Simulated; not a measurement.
Defect migration in rhombohedral GeTe: interstitial H, charge state -1. Computed with PBE, PAW (plane waves to 420 eV).

54-site cell at the relaxed PBE lattice, one k-point at (0.125, 0.250, 0.250), smearing 0.01 eV, spin-restricted, no finite-size correction. Static, classical nuclei. Spin-orbit coupling is left out. The charge state is imposed; whether it is stable for some Fermi level was not computed. Sites that were not tried may lie lower. The start lies 0.23 eV above the lowest site run (PBE). The order of the sites in energy changes with the mesh.

Barriers: single points on a 2×2×2 k-point mesh shifted by half a step along c at the bands' geometries (they differ from the bands' own by up to 0.17 eV, and are uncertain by about as much).

Relaxed starting cell (atoms counted from 1):

```
CELL_PARAMETERS angstrom
     12.67939     0.00000     0.00000
     -6.33969    10.98067     0.00000
      0.00000     0.00000    10.92279
ATOMIC_POSITIONS crystal
  Ge 0.22351 0.11106 0.10265
  Ge 0.22372 0.44390 0.09661
  Ge 0.22123 0.77370 0.09036
  Ge 0.55929 0.11015 0.09705
  Ge 0.55235 0.43405 0.08362
  Ge 0.55608 0.77551 0.09088
  Ge 0.89062 0.10968 0.09775
  Ge 0.89114 0.44153 0.09068
  Ge 0.89029 0.77391 0.09216
  Te 0.99510 0.99816 0.23624
  Te 0.99863 0.33328 0.23250
  Te 0.99934 0.66841 0.23249
  Te 0.33457 0.00597 0.23655
  Te 0.33284 0.33725 0.23581
  Te 0.33201 0.66801 0.23029
  Te 0.66653 0.99801 0.23249
  Te 0.66621 0.33199 0.22762
  Te 0.65830 0.64935 0.21496
  Ge 0.11323 0.22413 0.43302
  Ge 0.11537 0.55773 0.42795
  Ge 0.11175 0.88557 0.42427
  Ge 0.44404 0.21854 0.42330
  Ge 0.45147 0.55864 0.42842
  Ge 0.44918 0.88976 0.43011
  Ge 0.78470 0.22965 0.43682
  Ge 0.77857 0.55733 0.42510
  Ge 0.79094 0.90617 0.44316
  Te 0.22140 0.11139 0.56536
  Te 0.22607 0.44822 0.56278
  Te 0.22235 0.77867 0.56524
  Te 0.55422 0.11331 0.56610
  Te 0.55481 0.44620 0.56296
  Te 0.56032 0.78654 0.56994
  Te 0.90189 0.14355 0.59258
  Te 0.88865 0.45152 0.56557
  Te 0.88740 0.77763 0.56173
  Ge 0.00174 0.00108 0.76097
  Ge 0.00239 0.33532 0.76250
  Ge 0.00651 0.67233 0.76878
  Ge 0.33686 0.00037 0.75940
  Ge 0.33347 0.33080 0.75822
  Ge 0.33669 0.67008 0.76563
  Ge 0.67120 0.99986 0.75885
  Ge 0.67008 0.33220 0.76216
  Ge 0.66726 0.66448 0.75999
  Te 0.11016 0.22332 0.89660
  Te 0.11703 0.57166 0.91133
  Te 0.11187 0.89491 0.90059
  Te 0.44218 0.21941 0.89572
  Te 0.44295 0.55434 0.89792
  Te 0.44686 0.89085 0.89736
  Te 0.77858 0.22748 0.90262
  Te 0.77645 0.55631 0.89950
  Te 0.77646 0.88868 0.89653
  H  0.72312 0.79726 0.34545
```
Cell charge -1.

End state 1 differs by these moves (Å; atoms that move under 0.08 Å are left out):

```json
[
 {"atom": "1", "element": "Ge", "Δx": "0.09", "Δy": "0.06", "Δz": "-0.18"},
 {"atom": "5", "element": "Ge", "Δx": "-0.01", "Δy": "0.17", "Δz": "0.16"},
 {"atom": "7", "element": "Ge", "Δx": "-0.09", "Δy": "0.05", "Δz": "-0.16"},
 {"atom": "8", "element": "Ge", "Δx": "0.02", "Δy": "0.08", "Δz": "0.05"},
 {"atom": "9", "element": "Ge", "Δx": "-0.03", "Δy": "0.00", "Δz": "-0.12"},
 {"atom": "10", "element": "Te", "Δx": "0.02", "Δy": "0.02", "Δz": "-0.45"},
 {"atom": "13", "element": "Te", "Δx": "-0.02", "Δy": "-0.07", "Δz": "-0.06"},
 {"atom": "18", "element": "Te", "Δx": "-0.01", "Δy": "0.21", "Δz": "0.18"},
 {"atom": "21", "element": "Ge", "Δx": "-0.37", "Δy": "0.22", "Δz": "0.19"},
 {"atom": "25", "element": "Ge", "Δx": "-0.04", "Δy": "-0.10", "Δz": "-0.11"},
 {"atom": "26", "element": "Ge", "Δx": "0.03", "Δy": "-0.07", "Δz": "0.02"},
 {"atom": "27", "element": "Ge", "Δx": "0.55", "Δy": "0.06", "Δz": "-0.07"},
 {"atom": "28", "element": "Te", "Δx": "0.05", "Δy": "0.08", "Δz": "0.14"},
 {"atom": "33", "element": "Te", "Δx": "0.00", "Δy": "-0.11", "Δz": "-0.03"},
 {"atom": "34", "element": "Te", "Δx": "0.01", "Δy": "-0.27", "Δz": "-0.20"},
 {"atom": "35", "element": "Te", "Δx": "0.02", "Δy": "-0.12", "Δz": "-0.03"},
 {"atom": "36", "element": "Te", "Δx": "0.06", "Δy": "-0.23", "Δz": "0.28"},
 {"atom": "39", "element": "Ge", "Δx": "0.03", "Δy": "-0.09", "Δz": "-0.04"},
 {"atom": "41", "element": "Ge", "Δx": "0.01", "Δy": "0.08", "Δz": "0.04"},
 {"atom": "42", "element": "Ge", "Δx": "0.04", "Δy": "0.06", "Δz": "-0.12"},
 {"atom": "47", "element": "Te", "Δx": "0.07", "Δy": "-0.18", "Δz": "-0.08"},
 {"atom": "48", "element": "Te", "Δx": "0.03", "Δy": "-0.10", "Δz": "-0.03"},
 {"atom": "52", "element": "Te", "Δx": "-0.01", "Δy": "-0.07", "Δz": "-0.09"},
 {"atom": "55", "element": "H", "Δx": "2.30", "Δy": "1.99", "Δz": "1.12"}
]
```

Problem. What forward and backward barriers to end state 1 does PBE, PAW give?

Solution. forward 0.12 eV, backward 0.35 eV; at the saddle point atom 55 has neighbours Ge at 1.64 Å. The saddle point's order was not checked.
